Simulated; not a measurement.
Consider BaZrO₃ in the cubic perovskite structure (space group Pm-3m, No. 221; a = 4.181 Å). Axes: x, y, z lie along the cube axes.

Level of theory: PBEsol (plane waves to 420 eV, PAW, no spin-orbit coupling).

For the base:

The pressure is -0.01 GPa and the shortest interatomic distance is 2.090 Å.

Modification: tensor shear ε_xy = +2.00 % (engineering shear γ = 0.0400); the atoms relax in the strained cell.

### Question
Predict the new energy relative to the base.

### Answer
The energy rises by 6.2 meV/atom.

### Question
What does the calculation give for the pressure after the change?

### Answer
The pressure (mean of the normal stresses, compression positive) grows by 0.08 GPa, from -0.01 GPa to 0.07 GPa.

### Question
What happens to the shortest interatomic distance?

### Answer
The shortest interatomic distance is still 2.090 Å.

No phonon test of stability was made.

The program is a first-principles code.
